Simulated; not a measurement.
Start from SiS2 (space group Ibam, No. 72; a = 6.3871 Å, b = 11.1260 Å, c = 5.5921 Å; made of chains).

Structures relaxed with PBE/PAW, no spin-orbit coupling, earlier PAW set.

Base:

Simulated powder pattern, Cu Kα1, λ = 1.54056 Å (kinematic, ideal powder, no thermal factors, no anomalous dispersion; the 14 strongest lines at most, above 2 %, up to 2θ = 90°):

```
2θ (°)  I/Imax (%)    hkl
------  ----------  -----
15.92           42  (020)
15.99          100  (110)
26.54           70  (121)
33.27         10.0  (211)
40.59           13  (231)
42.87          7.6  (132)
42.96           12  (202)
43.09           10  (240)
45.99           14  (042)
46.09          6.4  (222)
53.77          7.7  (123)
54.59          7.3  (152)
54.77           14  (312)
60.10          7.1  (350)
```

Modification: full substitution Si → Be, then cell and atoms are relaxed.

Task: Where do the lines fall after the change?

Result: 
Simulated powder pattern, Cu Kα1, λ = 1.54056 Å (kinematic, ideal powder, no thermal factors, no anomalous dispersion; the 14 strongest lines at most, above 2 %, up to 2θ = 90°):

```tsv
2θ (°)	I/Imax (%)	hkl
28.24	38	(200)
34.62	100	(121)
41.50	12	(002)
48.56	7.0	(040)
50.96	17	(202)
54.20	23	(321)
57.12	12	(240)
58.40	5.5	(400)
65.75	7.8	(042)
71.29	10	(123)
73.04	7.7	(242)
81.57	7.2	(161)
83.75	6.6	(521)
85.25	6.6	(323)
```

The indices refer to each structure's own conventional cell; one index is shown for lines that coincide.

Whether these cells are dynamically stable was not tested. As relaxed here, BeS2 is a hypothetical phase, not in the database extracts checked. All final runs are without spin polarisation. No dispersion term is included, though the crystal is made of layers, chains or molecules, so its spacings can come out too wide.
